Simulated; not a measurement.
**Step by step: formation energy of KAl13 (Pm-3m) from the elements**

This concerns the formation energy of KAl13 (Pm-3m) from the elements. Reaction: K (bcc) + 13 Al (fcc) → KAl13 (Pm-3m). Negative: the products are lower in energy. The value is per atom of the solid.

KAl13 (Pm-3m), 14 atoms in the cell; this is a structure built by hand that this text hasn't matched to a measured one. Conventional cell: a = b = c = 6.569 Å, α = β = γ = 90.00°.

Method: PAW, neutral cells at 0 K with nuclei at rest, on structures from PBE+D3(BJ). The program runs with its default PAW set. Other levels take these structures. The lattices are those relaxed with PBE+D3(BJ), so at other levels the solids can be strained.

Total energies of the cells in eV, at zero smearing width. They compare only within one column; the weights balance every element.

```json
[
 {"cell": "KAl13 (Pm-3m)", "atoms": "14", "weight": "+1", "r2SCAN+D4": "-8566.61645"},
 {"cell": "K (bcc)", "atoms": "1", "weight": "−1", "r2SCAN+D4": "-1542.47907"},
 {"cell": "Al (fcc)", "atoms": "1", "weight": "−13", "r2SCAN+D4": "-540.53452"}
]
```

r2SCAN+D4: (-8566.61645) − (-1542.47907) − 13 × (-540.53452) = 2.811 eV; dividing by 14 atoms gives 0.20 eV/atom.

What follows from the r2SCAN+D4 value: A formula unit of KAl13 has 14 atoms, so it forms with 0.2008 × 14 = 2.811 eV, or 271.2 kJ/mol at 96.485 kJ/mol per eV.
